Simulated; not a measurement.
Base system: AlRu in the CsCl type structure (space group Pm-3m, No. 221; a = 3.0048 Å; relaxed with 0.1 eV smearing). Axes: x, y, z lie along the cube axes.

The values are results of PBE, PAW, 420 eV (no spin-orbit coupling), not measurements.

For the base:

The volume per atom is 13.57 Å³.

The change: biaxial strain −0.42 %, plane normal [111], relaxed out of plane (Cartesian); in-plane vectors clamped, the third vector and the atoms free.

Question: Estimate the effect on the volume per atom.

Answer: The volume per atom falls by 0.08 Å³, from 13.57 Å³ to 13.49 Å³.

No phonon test of stability was made. All final runs are without spin polarisation.
